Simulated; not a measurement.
The starting structures come from a database of crystals and need not be the phases stable at ambient conditions.

Inside the gap of an insulator the Bloch states are evanescent, with a wavenumber k + iκ along the transport direction.

Given:

```yaml
crystal:
  lattice:
    - [5.50153, 0.00000, 0.00000]
    - [2.75077, 6.09796, 0.00000]
    - [2.75077, 0.00000, 2.75077]
  atoms:
    - { symbol: Bi, position: [0.35449, 0.29103, 0.00000] }
    - { symbol: Bi, position: [0.64551, 0.70897, 0.00000] }
    - { symbol: Se, position: [0.00000, 0.00000, 0.00000] }
    - { symbol: O, position: [0.25000, 0.50000, 0.50000] }
    - { symbol: O, position: [0.75000, 0.50000, 0.50000] }
```

The cell was relaxed by PBE-D3(BJ).

Transport runs along the normal of the first two printed cell vectors, the (110) plane of the conventional cell.

The gap is the functional's own. No spin-orbit coupling. Mid-gap values are those at the computed energy nearest the middle.

State the band gap and the smallest decay constant κ at mid-gap according to r2SCAN run with an electronic-structure code.

Gap 0.89 eV on a 12×12×12 mesh; κ = 0.117 1/Å, at the zone centre.
